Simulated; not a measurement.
Consider the energy change from cell B to cell A (1 Ni replaced by Al, in a slab cell with nine atoms a plane). Reaction: cell B + Al (fcc) → cell A + Ni (fcc). The sign is products less reactants.

Cell A: a slab of WC (P-6m2) cut along (0001), 37 atoms, hexagonal cell of 8.77 Å (66.5 Å²), symmetry P3m1 within 0.02 Å, 5.2 Å thick under 16 Å of vacuum, in-plane vectors held at the crystal's; planes from bottom to top: W9 | C9 | W9 | C9 | Al, its two faces unlike (dipole correction applied); added, foreign or displaced atoms, above the top plane: Al bound to 3 C at 1.98 Å; spin state with PBE: no moments, k-point mesh 3×3×1.
```
CELL_PARAMETERS angstrom
      8.76609     0.00000     0.00000
     -4.38304     7.59165     0.00000
      0.00000     0.00000    21.29384
ATOMIC_POSITIONS crystal
  W  0.00032 0.99968 0.37958
  C  0.11018 0.22175 0.44085
  W  0.99945 0.00055 0.51366
  C  0.11423 0.22378 0.56539
  W  0.00032 0.33397 0.37958
  C  0.11080 0.55494 0.44252
  W  0.99945 0.33224 0.51366
  C  0.11228 0.55789 0.56563
  W  0.00088 0.66711 0.38100
  C  0.11080 0.88920 0.44252
  W  0.99453 0.66393 0.51562
  C  0.11228 0.88772 0.56563
  W  0.33289 0.99912 0.38100
  C  0.44451 0.22235 0.44203
  W  0.33607 0.00547 0.51562
  C  0.44613 0.22560 0.57256
  W  0.33339 0.33336 0.37984
  C  0.44451 0.55549 0.44203
  W  0.33344 0.33339 0.51348
  C  0.44613 0.55387 0.57256
  W  0.33289 0.66711 0.38100
  C  0.44506 0.88920 0.44252
  W  0.33607 0.66393 0.51562
  C  0.44211 0.88772 0.56563
  W  0.66604 0.99968 0.37958
  C  0.77825 0.22175 0.44085
  W  0.66776 0.00055 0.51366
  C  0.77622 0.22378 0.56539
  W  0.66664 0.33336 0.37984
  C  0.77765 0.55549 0.44203
  W  0.66661 0.33339 0.51348
  C  0.77440 0.55387 0.57256
  W  0.66664 0.66661 0.37984
  C  0.77825 0.88982 0.44085
  W  0.66661 0.66656 0.51348
  C  0.77622 0.88577 0.56539
  Al 0.55556 0.44444 0.62338
```

Cell B: a slab of WC (P-6m2) cut along (0001), 37 atoms, hexagonal cell of 8.77 Å (66.5 Å²), symmetry P3m1 within 0.02 Å, 4.9 Å thick under 16 Å of vacuum, in-plane vectors held at the crystal's; planes from bottom to top: W9 | C9 | W9 | C9 | Ni, its two faces unlike (dipole correction applied); added, foreign or displaced atoms, above the top plane: Ni bound to 3 C at 1.88 Å; spin state with PBE: no moments, k-point mesh 3×3×1.
```yaml
crystal:
  lattice:
    - [8.76609, 0.00000, 0.00000]
    - [-4.38304, 7.59165, 0.00000]
    - [0.00000, 0.00000, 21.35056]
  atoms:
    - { symbol: W, position: [0.00017, 0.99983, 0.37959] }
    - { symbol: C, position: [0.11128, 0.22231, 0.44082] }
    - { symbol: W, position: [0.00021, 0.99979, 0.51355] }
    - { symbol: C, position: [0.10899, 0.22116, 0.56486] }
    - { symbol: W, position: [0.00017, 0.33367, 0.37959] }
    - { symbol: C, position: [0.11129, 0.55592, 0.44145] }
    - { symbol: W, position: [0.00021, 0.33376, 0.51355] }
    - { symbol: C, position: [0.11069, 0.55472, 0.56558] }
    - { symbol: W, position: [0.00000, 0.66667, 0.38016] }
    - { symbol: C, position: [0.11129, 0.88871, 0.44145] }
    - { symbol: W, position: [0.99992, 0.66663, 0.51438] }
    - { symbol: C, position: [0.11069, 0.88931, 0.56558] }
    - { symbol: W, position: [0.33333, 0.00000, 0.38016] }
    - { symbol: C, position: [0.44462, 0.22257, 0.44176] }
    - { symbol: W, position: [0.33337, 0.00008, 0.51438] }
    - { symbol: C, position: [0.44432, 0.22198, 0.56834] }
    - { symbol: W, position: [0.33373, 0.33353, 0.37960] }
    - { symbol: C, position: [0.44462, 0.55538, 0.44176] }
    - { symbol: W, position: [0.33107, 0.33220, 0.51264] }
    - { symbol: C, position: [0.44432, 0.55568, 0.56834] }
    - { symbol: W, position: [0.33333, 0.66667, 0.38016] }
    - { symbol: C, position: [0.44408, 0.88871, 0.44145] }
    - { symbol: W, position: [0.33337, 0.66663, 0.51438] }
    - { symbol: C, position: [0.44528, 0.88931, 0.56558] }
    - { symbol: W, position: [0.66633, 0.99983, 0.37959] }
    - { symbol: C, position: [0.77769, 0.22231, 0.44082] }
    - { symbol: W, position: [0.66624, 0.99979, 0.51355] }
    - { symbol: C, position: [0.77884, 0.22116, 0.56486] }
    - { symbol: W, position: [0.66647, 0.33353, 0.37960] }
    - { symbol: C, position: [0.77743, 0.55538, 0.44176] }
    - { symbol: W, position: [0.66780, 0.33220, 0.51264] }
    - { symbol: C, position: [0.77802, 0.55568, 0.56834] }
    - { symbol: W, position: [0.66647, 0.66627, 0.37960] }
    - { symbol: C, position: [0.77769, 0.88872, 0.44082] }
    - { symbol: W, position: [0.66780, 0.66893, 0.51264] }
    - { symbol: C, position: [0.77884, 0.89101, 0.56486] }
    - { symbol: Ni, position: [0.55556, 0.44444, 0.60717] }
```

Reference: Ni (fcc, Fm-3m), 1 atom in the cell; spin state with PBE: net moment 0.6 μB a cell, k-point mesh 30×30×30 on the run's own vectors. Conventional cell: a = 3.521 Å, b = 3.521 Å, c = 3.521 Å, α = 90.00°, β = 90.00°, γ = 90.00°.

Reference: Al (fcc, Fm-3m), 1 atom in the cell, k-point mesh 26×26×26 on the run's own vectors. Conventional cell: a = b = c = 4.0410 Å, α = β = γ = 90.00°.

Computed with an electronic-structure code (plane waves, PAW), its PAW set soft_1, cutoff 420 eV. The structures are at rest with PBE, within the held lattices. Neutral cells; Fermi-Dirac smearing of at most 0.10 eV in the solids, energies taken to zero width. Larger cells are relaxed from a start prepared with the learned potential CHGNet, on a coarser mesh till forces fall under 0.03 eV/Å, which some starts already meet. A dispersion term (D3(BJ), or D4 for r2SCAN) was computed beside these levels and is taken off wherever the name lacks it. Space groups of crystals are read within 0.01 Å. Static lattices, no vibrational contributions. No structure search was made; lower ones may exist. Spin-orbit coupling is left out. Spin states are those reached from the starting moments, not proven ground states. No correction for cell size. Cell A has symmetry P3m1 within 0.02 Å and got no random move, so less symmetric positions, which may lie lower, weren't tried. Cell B has symmetry P3m1 within 0.02 Å and got no random move, so less symmetric positions, which may lie lower, weren't tried.

Question: Predict the value from PBE.

Answer: -0.60 eV, for cell B + Al (fcc) → cell A + Ni (fcc).

The program is a first-principles code.
